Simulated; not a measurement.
O on the 1x1 (0001) surface of hexagonal WC (cut with top plane W), one in a 2x2 cell, energies for each (29.6 Å²). Energies are against ½ O2(g), without zero-point or thermal terms; each row is named by its start.

Host crystal: hexagonal WC, a metal or without a clear band gap (PBE).

Calculation: PBE (plane waves to 420 eV, PAW).

**Question.** Which site binds most strongly?
A) hollow W-W-W
B) top W
C) over C at depth 1.4 Å

**Answer.** C, over C at depth 1.4 Å. Adsorption energies: over C at depth 1.4 Å -4.55 eV; hollow W-W-W -3.53 eV; top W -2.20 eV.
